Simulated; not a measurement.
Here is the system:

```xyz
3
Lattice="4.2421 0.0000 0.0000 2.1210 3.6737 0.0000 0.0000 0.0000 18.4601" Properties=species:S:1:pos:R:3 pbc="T T T"
I      4.2421     2.4492     7.4921
Cd     0.0000     0.0000     9.2301
I      2.1210     1.2246    10.9680
```

No spin polarisation.

Level of theory: Kohn–Sham DFT with the PBE-D3(BJ) functional, run with PAW and 420 eV plane waves, without spin-orbit coupling. Γ-centred 9×9×1 mesh, Fermi–Dirac width 0.05 eV. The cell is a slab with vacuum along z.

Question: What band gap does the calculation give?

Answer: 2.44 eV.

Question: Predict the gap character.

Answer: Indirect, from a point close to Γ on the Γ–M line to M. The valence band is nearly flat there: its maximum lies only about 2 meV above its level at Γ.

With I present, leaving out spin-orbit coupling can change the band edges. No phonon test of stability was made. The cell was made from CdI$_{2}$ in the CdI2 type structure (space group P-3m1, No. 164; layered, stacked along the Cartesian z axis) by this change: a free-standing slab of 1 layer (3 atoms, 3 a layer) is cut normal to the stacking axis, with 15 Å of vacuum and the in-plane cell relaxed.
